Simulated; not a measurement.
**AlP with two functionals**

Take AlP in the zinc blende structure (space group F-43m, No. 216; a = 5.508 Å) as the base.

(Cell as relaxed with PBE.)

Levels (PAW): PBE (420 eV, no SOC); r2SCAN (500 eV, without spin-orbit coupling).

Each level relaxes its own structure.

```tsv
quantity	PBE	r2SCAN
volume per atom	20.88 Å³	20.56 Å³
lattice parameter a	5.508 Å	5.479 Å
band gap	1.63 eV	1.93 eV
gap character	indirect, Γ → X	indirect, Γ → X
electron mass	0.81 mₑ along k, 0.25 mₑ across	0.76 mₑ along k, 0.25 mₑ across
hole mass (degenerate bands, along [100])	0.19, 0.56, 0.56 mₑ	0.22, 0.54, 0.54 mₑ
```

PBE's volume per atom lies 0.330 Å³ above r2SCAN's (1.6 %); PBE's lattice parameter a lies 0.029 Å above r2SCAN's (0.5 %); PBE's band gap lies 0.295 eV below r2SCAN's; the two agree on the gap character. Neither level is exact; r2SCAN is the comparison here, not a measurement.

Effective masses come from finite differences of ±0.01 Å⁻¹. Along k means along the line from Γ to the band edge. Whether these cells are dynamically stable was not tested.
